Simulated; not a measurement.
Start of a relaxation of MoS2 on MoS2 on MoS2 on MoS2 (MoS2 trigonal-prismatic (1H); facing atoms over hollows or bridges):

```
CELL_PARAMETERS angstrom
      3.15398     0.00000     0.00000
     -1.57699     2.73143     0.00000
      0.00000     0.00000    39.78000
ATOMIC_POSITIONS crystal
  S  0.66667 0.33333 0.22624
  Mo 0.33333 0.66667 0.26546
  S  0.66667 0.33333 0.30468
  S  0.00000 0.00000 0.38260
  Mo 0.66667 0.33333 0.42182
  S  0.00000 0.00000 0.46104
  S  0.33333 0.66667 0.53896
  Mo 0.00000 0.00000 0.57818
  S  0.33333 0.66667 0.61740
  S  0.66667 0.33333 0.69532
  Mo 0.33333 0.66667 0.73454
  S  0.66667 0.33333 0.77376
```

Calculation: PBE+D3(BJ) (plane waves to 420 eV, PAW). Scalar-relativistic, without spin–orbit coupling; the runs are not spin-polarised. Its k-point mesh 12×12×1, Fermi–Dirac width 0.01 eV. A dipole correction is on.

Held fixed: the whole cell; free forces relaxed under 0.012 eV/Å.

Task: What does it relax into, and how much energy is released?

Result: The energy falls by 0.032 eV, and the end has space group P3m1, which the start had and the run cannot lower; the largest move of an atom within the cell is 0.324 Å (S10).

```
CELL_PARAMETERS angstrom
      3.15398     0.00000     0.00000
     -1.57699     2.73143     0.00000
      0.00000     0.00000    39.78000
ATOMIC_POSITIONS crystal
  S  0.66667 0.33333 0.23410
  Mo 0.33333 0.66667 0.27351
  S  0.66667 0.33333 0.31281
  S  0.00000 0.00000 0.38526
  Mo 0.66667 0.33333 0.42459
  S  0.00000 0.00000 0.46387
  S  0.33333 0.66667 0.53612
  Mo 0.00000 0.00000 0.57545
  S  0.33333 0.66667 0.61472
  S  0.66667 0.33333 0.68718
  Mo 0.33333 0.66667 0.72651
  S  0.66667 0.33333 0.76589
```
